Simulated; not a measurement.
A 96-atom cell of S on the O site in polar orthorhombic ZrO2, charge +1, off equilibrium (a step of a relaxation). The numbers are results of PBE, PAW (plane waves to 420 eV), not measurements. 2×2×2 shifted k-points, spin-polarised from a moment of 1 μB. The relaxation began from the geometry relaxed at the charge before, with small random moves.

```
96
Lattice="10.648 0.000 0.000 0.000 10.196 0.000 0.000 0.000 10.256" Properties=species:S:1:pos:R:3 pbc="T T T"
Zr     0.124     1.121     1.588
Zr     2.578     1.350     3.967
Zr     3.006     3.823     1.493
Zr     5.225     3.780     3.954
O      0.789     0.280     3.298
S      1.113     2.874     0.240
O      1.547     2.725     2.799
O      1.958     0.275     0.629
O      3.449     4.795     3.261
O      3.889     2.380     0.084
O      4.219     2.419     2.681
O      4.620     4.788     0.589
Zr     0.181     1.324     6.455
Zr     2.511     1.358     8.995
Zr     2.794     3.735     6.489
Zr     5.149     3.731     9.013
O      0.762     0.293     8.235
O      1.208     2.717     5.240
O      1.458     2.697     7.762
O      1.978     0.326     5.766
O      3.322     4.745     8.289
O      3.891     2.383     5.236
O      4.084     2.352     7.742
O      4.622     4.751     5.780
Zr     0.164     6.432     1.309
Zr     2.491     6.484     3.894
Zr     2.848     8.829     1.335
Zr     5.171     8.838     3.896
O      0.738     5.427     3.140
O      1.181     7.813     0.041
O      1.440     7.856     2.636
O      1.985     5.516     0.718
O      3.434     9.876     3.127
O      3.889     7.476     0.048
O      4.122     7.466     2.637
O      4.612     9.863     0.571
Zr     0.171     6.436     6.456
Zr     2.492     6.436     9.060
Zr     2.828     8.816     6.477
Zr     5.154     8.837     9.013
O      0.696     5.476     8.255
O      1.221     7.813     5.192
O      1.453     7.806     7.743
O      1.937     5.423     5.709
O      3.374     9.816     8.291
O      3.880     7.457     5.192
O      4.111     7.446     7.754
O      4.601     9.866     5.704
Zr     5.492     1.356     1.327
Zr     7.836     1.348     3.846
Zr     8.139     3.773     1.295
Zr    10.542     3.719     3.883
O      6.094     0.307     3.131
O      6.473     2.739     0.052
O      6.832     2.720     2.615
O      7.261     0.337     0.559
O      8.757     4.781     3.126
O      9.062     2.464    -0.079
O      9.476     2.402     2.596
O      9.831     4.906     0.482
Zr     5.486     1.340     6.461
Zr     7.794     1.366     8.995
Zr     8.111     3.699     6.354
Zr    10.296     3.804     8.788
O      6.026     0.323     8.250
O      6.545     2.692     5.174
O      6.741     2.740     7.726
O      7.269     0.315     5.679
O      8.597     4.818     8.150
O      9.211     2.353     5.108
O      9.376     2.311     7.654
O      9.937     4.730     5.735
Zr     5.495     6.485     1.314
Zr     7.831     6.437     3.864
Zr     8.134     8.843     1.286
Zr    10.479     8.752     3.917
O      6.074     5.432     3.112
O      6.522     7.848     0.052
O      6.785     7.835     2.614
O      7.230     5.462     0.566
O      8.837     9.949     3.014
O      9.156     7.515     0.018
O      9.424     7.462     2.597
O      9.888     9.858     0.547
Zr     5.487     6.453     6.471
Zr     7.798     6.473     9.028
Zr     8.151     8.841     6.450
Zr    10.481     8.820     8.982
O      5.999     5.454     8.295
O      6.536     7.818     5.180
O      6.777     7.830     7.742
O      7.231     5.395     5.632
O      8.701     9.861     8.248
O      9.195     7.447     5.160
O      9.438     7.467     7.718
O      9.922     9.834     5.691
```

**Question.** Which atoms (counted from 1) feel the largest forces, and how much energy is released by the end of this relaxation?

**Answer.** 
```json
[
 {"atom": "Zr14", "Fx": "1.15", "Fy": "-1.61", "Fz": "-0.39", "size (eV/Å)": "2.01"},
 {"atom": "Zr1", "Fx": "-0.99", "Fy": "-1.36", "Fz": "0.60", "size (eV/Å)": "1.79"},
 {"atom": "O60", "Fx": "0.03", "Fy": "-1.11", "Fz": "-0.66", "size (eV/Å)": "1.29"},
 {"atom": "Zr25", "Fx": "0.16", "Fy": "0.97", "Fz": "0.64", "size (eV/Å)": "1.18"},
 {"atom": "S6", "Fx": "-0.33", "Fy": "1.04", "Fz": "-0.30", "size (eV/Å)": "1.14"},
 {"atom": "O8", "Fx": "-0.48", "Fy": "0.94", "Fz": "-0.38", "size (eV/Å)": "1.12"}
]
```
Relaxation lowers the energy by 0.60 eV.
